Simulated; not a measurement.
## Response to strain in BN

Take BN in the zinc blende structure (space group F-43m, No. 216; a = 3.625 Å) as the base. Axes: x, y, z lie along the cube axes.

Strains are applied to the cell and any free atomic positions relax; under biaxial strain the out-of-plane vector relaxes too.

Method: PBE/PAW, without spin-orbit coupling.

| biaxial strain, plane normal [001], relaxed out of plane (%) | out-of-plane strain (%) |
|---|---|
| 0 | 0.00 |
| 0.5 | -0.22 |
| 1 | -0.43 |
| 1.5 | ? |
| 2 | -0.87 |
| 2.5 | -1.09 |
| 3 | -1.31 |

Task: Fit ε⊥ = −νε + γε² (strains in %) to the rows shown and predict the withheld row.

Result: Least squares on the printed values gives ν = 0.43 (the biaxial Poisson response) and γ = -0.002 (largest residual 0.00 %); this predicts -0.65 %, and the run gives -0.65 %, in agreement.

Stability against distortions was not tested.
